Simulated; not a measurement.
N vacancy (broken-bond start) (wurtzite GaN host)

All values below come from PBE, PAW (plane waves to 420 eV). Cell: 96 sites, 3×2×2; final energies on a 2×2×2 shifted mesh. Sites at the start: the N site; a neighbour pushed 0.95 Å away from the vacancy. Energies of charged states are corrected for periodic images (point charge plus alignment at distant sites). Dielectric constants: PBE linear response of the host. Host gap at this level: 1.71 eV. Finite-size and sampling errors can reach tenths of an eV here. The semilocal functional narrows the gap, so deep levels can fall outside it. Spin–orbit coupling is left out. Each state is the lowest found from its start.

Formation energies E_f are given with the Fermi level at the valence-band maximum. Chemical conditions: Ga-rich (Δμ(N) = -0.88 eV; only phases computed here count, gases as isolated molecules at 0 K); N-rich (Δμ(N) = 0.00 eV; only phases computed here count, gases as isolated molecules at 0 K). Reference phases: N: N2 molecule in a box.

```csv
charge,moment (μB),largest move off a lattice site (Å),image correction with alignment (eV),"E_f, Ga-rich (eV)","E_f, N-rich (eV)"
+2*,1.0,0.26,–,–,–
+1,not spin-polarised,0.05,0.09,0.53,1.42
0*,1.0,0.06,–,–,–
```

* No level is given for these states. At charge 0 the extra electron occupies the conduction band, as for a shallow donor. At charge +2 the hole lies at the valence-band edge, but the Ga neighbours move outwards (from about 1.98 to 2.15 Å from the vacancy), so it has some character of the defect. Charge +3 wasn't run, so these rows don't show which charge is stable near the valence band.

No other site or start that was run ended lower by more than 0.1 eV.

Flagged in the runs: a host whose relaxation on this sampling wasn't shown to rest.
